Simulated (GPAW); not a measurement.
Short convergence ladders for CdSe (P3m1, 4 atoms in the cell)

```yaml
crystal:
  lattice:
    - [2.14355, -3.71274, 0.00000]
    - [2.14355, 3.71274, 0.00000]
    - [0.00000, 0.00000, 6.98897]
  atoms:
    - { symbol: Cd, position: [0.66667, 0.33333, 0.50715] }
    - { symbol: Cd, position: [0.33333, 0.66667, 0.00000] }
    - { symbol: Se, position: [0.66667, 0.33333, 0.87600] }
    - { symbol: Se, position: [0.33333, 0.66667, 0.37600] }
```

Base method: PBEsol, GPAW PAW datasets PBEsol (made by gpaw-setup) (plane waves; GPAW).

Base settings: mode = pw; ecut = 600 eV; xc = PBEsol; kpts = 3 3 2; mesh shift (steps) = 0 0 0; occupations.name = fermi-dirac; occupations.width = 0.05 eV; nbands = -8; convergence.density = 1e-05 e/electron; convergence.energy = 1e-05 eV/electron.

**The width of Fermi-Dirac smearing**

The mesh stays at the base's, so the ladder's end is converged at best in this setting alone.

Only quantities that move along the ladder and can be compared are tabulated; the gap is left out on so coarse a mesh.

| occupations.width | free energy less the last step's (meV/atom) | pressure (GPa) | largest difference of a force vector from the last step's (eV/Å) |
|---|---|---|---|
| 1 eV | -368.05 | 3.81 | 0.065 |
| 0.5 eV | -45.68 | 1.48 | 0.023 |
| 0.2 eV | -4.99 | 1.01 | 0.014 |
| 0.1 eV | -0.64 | 0.90 | 0.003 |
| 0.02 eV | 0.00 | 0.87 | 0.000 |

Widest occupations.width that holds the forces within 0.02 eV/Å of the last step, with all finer ones: 0.2 eV; the step before is off by 0.023 eV/Å.

Widest occupations.width that holds the free energy within 2 meV/atom of the last step, with all finer ones: 0.1 eV; the step before is off by 5.0 meV/atom.

Widest occupations.width that holds the pressure within 1 GPa of the last step, with all finer ones: 0.5 eV; the step before is off by 2.9 GPa.

**The setting conv density**

Moved along: convergence.energy, convergence.eigenstates.

The mesh stays at the base's, so the ladder's end is converged at best in this setting alone.

Only quantities that move along the ladder and can be compared are tabulated; the gap is left out on so coarse a mesh.

```csv
convergence.density,pressure (GPa),largest difference of a force vector from the last step's (eV/Å)
0.01 e/electron,1.16,0.035
0.001 e/electron,0.78,0.026
0.0001 e/electron,0.87,0.005
1e-05 e/electron,0.86,0.001
1e-06 e/electron,0.86,0.000
1e-07 e/electron,0.86,0.000
```

Coarsest convergence.density that holds the forces within 0.01 eV/Å of the last step, with all finer ones: 0.0001 e/electron; the step before is off by 0.026 eV/Å.

Coarsest convergence.density that holds the pressure within 0.2 GPa of the last step, with all finer ones: 0.001 e/electron; the step before is off by 0.29 GPa.

On the base run: the starting cell has typed, rounded lattice constants, without a prior relaxation at this level. Its lattice was rescaled by up to half a per cent. One atom was moved a little off its site on purpose.
